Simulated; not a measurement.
The reference is HgS in the zinc blende structure (space group F-43m, No. 216; a = 5.876 Å).

One thing is altered: every Hg is replaced by Cd, then cell and atoms are relaxed.

Levels (PAW): PBEsol (420 eV, no SOC); r2SCAN (500 eV, scalar-relativistic without spin-orbit coupling); HSE06 (420 eV, no spin-orbit coupling).

At the geometry relaxed with PBEsol, these levels gave the following band gaps, in shuffled order: (a) 1.01 eV, (b) 2.17 eV, (c) 1.61 eV.

### Question
Match each gap to its level.

### Answer
(a) PBEsol; (b) HSE06; (c) r2SCAN.

Single points use the geometry relaxed with PBEsol. Stability against distortions was not tested. All final runs are without spin polarisation.
